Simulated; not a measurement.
An input (PBEsol, PAW, cutoff 420 eV, scalar-relativistic without spin-orbit coupling):

Input:
```yaml
crystal:
  lattice:
    - [4.6482626061, 0, 0]
    - [0, 4.6482626061, 0]
    - [2.324131303, -2.324131303, 3.3115930196]
  atoms:
    - { symbol: Sr, position: [0, 0, 0] }
    - { symbol: Te, position: [0.5, 0.5, 1] }
basis: { ecutwfc: 420, ecutrho_ratio: 4, xc_grid: 2, fft_grid_basis: typed }
kpoints: { mp_grid: { grid: [9, 9, 9] } }
hamiltonian:
  xc: pbesol
  dispersion: none
  pseudopotentials: { kind: paw }
scf: { occupations: { method: fermi_dirac, width: 0.05 } }
relax: { f_tol: 0.005, max_steps: 50, cell: { stress_tol: 0.01, fix: [a, b, gamma] } }
output: { forces: true, stress: true }
checkpoint: { write: state.ck, write_every: 1000 }
```

Q: Which symmetry and how many k-points will the program report, and about how many plane waves at Γ?

A: Space group I4/mmm (ITA 139) with 16 operations, k-points 75 of 729, and 1411 plane waves at Γ.

Q: And the final pressure?

A: 0.33 GPa (compression positive).

The cells carry an imposed strain or load. No phonon test of stability was made. The cell was made from SrTe in the rock salt structure (space group Fm-3m, No. 225) by this change: biaxial strain −0.50 %, plane normal [001], relaxed out of plane.
